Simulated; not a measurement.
An input (plane-wave PAW DFT at the PBE-D3(BJ) level (420 eV), no spin-orbit coupling):

Input:
```yaml
crystal:
  lattice:
    - [3.1546755547, 0, 0]
    - [-1.5773377773, 2.732029171, 0]
    - [0, 0, 6.6545891052]
  atoms:
    - { symbol: S, position: [0.6666666667, 0.3333333333, 0.2632571419] }
    - { symbol: W, position: [0.3333333333, 0.6666666667, 0.5] }
    - { symbol: S, position: [0.6666666667, 0.3333333333, 0.7367428581] }
basis: { ecutwfc: 420, ecutrho_ratio: 4, xc_grid: 2, fft_grid_basis: typed }
kpoints: { mp_grid: { grid: [12, 12, 5] } }
hamiltonian:
  xc: pbe
  dispersion: d3bj
  pseudopotentials: { kind: paw }
scf: { occupations: { method: fermi_dirac, width: 0.05 }, convergence: { dr2_threshold: 0.0000000003 } }
output: { forces: true, stress: true }
checkpoint: { write: state.ck, write_every: 1000 }
```

Task: Which set-up lines will the program print for symmetry, k-points, plane waves at Γ and bands?

Result: Space group P-6m2 (ITA 187) with 12 operations, k-points 57 of 720, 1115 plane waves at Γ, 17 bands.

Relaxations keep the symmetry of their start, so a distortion to a lower symmetry or another phase is not found.
